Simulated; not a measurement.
Cell and atoms of molten C₄₈: The frame is taken from the liquid, at a set temperature of 4500 K (mean kinetic temperature of the stretch 4772 K), run with the CHGNet potential and a short-range wall. The volume is set by the preparation, not predicted. It is a model cell: composition and starting density were chosen by hand, and all elements were melted together. Levels lie close to the Fermi energy in this frame, and no moments were tried. The stretch lasted under a few ps.

```
CELL_PARAMETERS angstrom
      7.76598     0.00000     0.00000
      0.00000     7.76598     0.00000
      0.00000     0.00000     7.76598
ATOMIC_POSITIONS crystal
  C  0.50819 0.28041 0.44963
  C  0.11833 0.71814 0.24980
  C  0.30463 0.50385 0.55714
  C  0.81604 0.91036 0.16879
  C  0.49833 0.45820 0.17573
  C  0.31954 0.73788 0.69117
  C  0.73518 0.08717 0.25975
  C  0.66619 0.82811 0.46429
  C  0.34189 0.86252 0.13210
  C  0.30154 0.19569 0.16850
  C  0.70180 0.44801 0.73009
  C  0.06014 0.73186 0.82681
  C  0.78504 0.27036 0.15659
  C  0.41912 0.30181 0.27922
  C  0.23885 0.66199 0.51072
  C  0.75295 0.75304 0.28078
  C  0.41080 0.37714 0.93192
  C  0.92619 0.43288 0.90469
  C  0.35687 0.54745 0.93667
  C  0.39557 0.59665 0.09789
  C  0.66911 0.00992 0.40756
  C  0.70588 0.45788 0.18979
  C  0.56771 0.66774 0.43081
  C  0.14569 0.14150 0.88403
  C  0.32688 0.69900 0.22001
  C  0.92285 0.28562 0.04949
  C  0.68476 0.30897 0.82221
  C  0.15298 0.86401 0.07900
  C  0.58611 0.55185 0.57821
  C  0.96678 0.63015 0.15056
  C  0.10173 0.16088 0.70853
  C  0.25551 0.29565 0.43607
  C  0.96880 0.60650 0.96608
  C  0.26547 0.60546 0.78346
  C  0.60566 0.14802 0.51293
  C  0.78287 0.61225 0.16372
  C  0.46195 0.42718 0.58964
  C  0.95983 0.01140 0.87196
  C  0.93952 0.63677 0.63544
  C  0.29240 0.02042 0.15595
  C  0.94708 0.04882 0.70715
  C  0.09834 0.66515 0.44051
  C  0.49835 0.32728 0.77697
  C  0.20488 0.20359 0.56839
  C  0.93551 0.92948 0.04523
  C  0.87261 0.49777 0.71561
  C  0.73118 0.13693 0.67902
  C  0.26898 0.23618 0.99572
```

Computed with PBE-D3(BJ), scalar-relativistic without spin-orbit coupling (plane waves to 420 eV, PAW). Sampling: one k-point at (1/4, 1/4, 1/4); Fermi-Dirac width 0.1 eV; no spin polarisation. One k-point is coarse where levels lie close to the Fermi energy, as here: forces can move by some tenths of an eV/Å on a denser mesh.

Question: What static pressure (without the ions' kinetic part) does the frame have on this sampling and cutoff?

Answer: -0.74 GPa

Question: Give the DFT forces beside those of the CHGNet potential, and the mean absolute difference of the components.

Answer: 
| atom | Fx | Fy | Fz | Fx CHGNet | Fy CHGNet | Fz CHGNet |
|---|---|---|---|---|---|---|
| C1 | -0.05 | -0.07 | 1.32 | -0.52 | 0.61 | 1.28 |
| C2 | -3.11 | -3.44 | 0.94 | -2.01 | -2.37 | -0.17 |
| C3 | -3.33 | -2.60 | 1.10 | -2.79 | -2.70 | -0.50 |
| C4 | -3.06 | 1.97 | 3.12 | -3.27 | 3.91 | 2.86 |
| C5 | 2.09 | -3.12 | 0.20 | 3.35 | -1.55 | 2.01 |
| C6 | 0.41 | 3.25 | -3.14 | -0.87 | 1.50 | -2.75 |
| C7 | 2.82 | -2.45 | -3.90 | 2.92 | -2.09 | -4.19 |
| C8 | 0.99 | -0.57 | -5.87 | -0.04 | -2.22 | -6.17 |
| C9 | -0.15 | 0.71 | 0.66 | 0.94 | -0.22 | 0.77 |
| C10 | 1.20 | -1.31 | -0.56 | 0.84 | -1.29 | -1.34 |
| C11 | 3.96 | 7.21 | -5.84 | 1.71 | 8.22 | -5.98 |
| C12 | -0.61 | -4.50 | -0.57 | -0.77 | -4.97 | -1.90 |
| C13 | -0.69 | -0.09 | 3.19 | -1.15 | -0.72 | 2.92 |
| C14 | -1.25 | 1.21 | 1.03 | -0.66 | 0.80 | 0.42 |
| C15 | 9.19 | -0.62 | 5.62 | 8.12 | 1.21 | 5.48 |
| C16 | 1.10 | 4.80 | -2.50 | -1.12 | 3.42 | -0.07 |
| C17 | -1.27 | -4.16 | -1.07 | -2.25 | -3.30 | -2.36 |
| C18 | 1.80 | 2.56 | 2.71 | 2.00 | 2.52 | 1.31 |
| C19 | -1.82 | 1.61 | -1.01 | -0.34 | -0.03 | -0.33 |
| C20 | 1.28 | -3.99 | 0.06 | 1.09 | -2.32 | 1.16 |
| C21 | -1.52 | 0.95 | 0.25 | -1.58 | 2.63 | 1.46 |
| C22 | -4.39 | -4.27 | -1.00 | -4.32 | -4.11 | -1.43 |
| C23 | 1.28 | 2.29 | 5.21 | 3.71 | 2.02 | 3.67 |
| C24 | 0.18 | 0.85 | 0.61 | -0.43 | 0.69 | 0.30 |
| C25 | -2.56 | 3.65 | 1.46 | -2.15 | 2.86 | -0.26 |
| C26 | -1.07 | 1.69 | -4.13 | -1.13 | 1.73 | -3.20 |
| C27 | -4.25 | -7.65 | -2.56 | -3.52 | -7.97 | -3.71 |
| C28 | -1.74 | 2.00 | 1.22 | -3.28 | 1.93 | 3.21 |
| C29 | 2.21 | 0.56 | -0.05 | 1.60 | -0.10 | 0.69 |
| C30 | 2.50 | -0.28 | -2.79 | 2.82 | -1.28 | -3.40 |
| C31 | 1.59 | -0.02 | -2.94 | 2.02 | 0.05 | -2.23 |
| C32 | -1.06 | 1.40 | 1.38 | -0.15 | 1.49 | 1.58 |
| C33 | 3.27 | -1.47 | -1.18 | 2.05 | -0.80 | 0.28 |
| C34 | -0.80 | -0.70 | 3.29 | -1.39 | 1.03 | 1.32 |
| C35 | 3.65 | -1.42 | 3.87 | 3.22 | -1.17 | 3.14 |
| C36 | 1.39 | -1.15 | 5.35 | 1.19 | 0.07 | 5.06 |
| C37 | 1.04 | -4.75 | -0.18 | 1.31 | -3.89 | 1.14 |
| C38 | 2.32 | -0.79 | 7.60 | 0.99 | -1.36 | 8.03 |
| C39 | 3.05 | 2.80 | -0.22 | 4.03 | 2.76 | -0.51 |
| C40 | -0.64 | -0.35 | 0.69 | -1.63 | -1.27 | 1.16 |
| C41 | -4.82 | 3.28 | -2.76 | -5.23 | 2.99 | -2.14 |
| C42 | -9.83 | 2.88 | -4.81 | -8.21 | 1.86 | -3.02 |
| C43 | -1.58 | 0.26 | 1.00 | 0.34 | 0.61 | 0.42 |
| C44 | -1.68 | 0.87 | -0.53 | -1.24 | 0.18 | -0.48 |
| C45 | 2.59 | 1.23 | -2.85 | 5.45 | 0.78 | -3.97 |
| C46 | 0.97 | -0.82 | 0.80 | 0.13 | -2.92 | 2.16 |
| C47 | -0.20 | 1.54 | -0.54 | 0.26 | 1.63 | 0.07 |
| C48 | 0.63 | 1.01 | -1.69 | 0.00 | 1.12 | -1.80 |
(forces in eV/Å)
Mean absolute difference 0.818 eV/Å against an r.m.s. DFT component of 2.84 eV/Å.
